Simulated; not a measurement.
Start from ScCuO2 (space group P6_3/mmc, No. 194; a = 3.2028 Å, c = 11.2844 Å).

Levels (PAW): PBEsol (420 eV, no spin-orbit coupling); r2SCAN (500 eV, without spin-orbit coupling); HSE06 (420 eV, without spin-orbit coupling).

One geometry, relaxed with PBEsol, under each level:

```json
[
 {"level": "PBEsol", "band gap": "2.33 eV", "lowest conduction level above the VBM at special points": "M 2.33 eV; L 2.60 eV; Γ 2.62 eV; K 2.92 eV", "pressure": "0.00 GPa"},
 {"level": "r2SCAN", "band gap": "2.58 eV", "lowest conduction level above the VBM at special points": "M 2.58 eV; L 2.85 eV; Γ 2.93 eV; K 3.17 eV", "pressure": "2.39 GPa"},
 {"level": "HSE06", "band gap": "[?]", "lowest conduction level above the VBM at special points": "[?]", "pressure": "–"}
]
```

Task: Give the withheld HSE06 results.

Result: 
- HSE06, band gap: 3.68 eV
- HSE06, lowest conduction level above the VBM at special points: M 3.68 eV; L 3.98 eV; Γ 4.17 eV

Single points use the geometry relaxed with PBEsol. Their cutoffs differ, which shifts pressures a little. HSE06 was sampled on its mesh, a few special points and the semilocal edge points, so its gap is an upper bound. Whether these cells are dynamically stable was not tested. No Hubbard U is applied. The final runs are not spin-polarised.
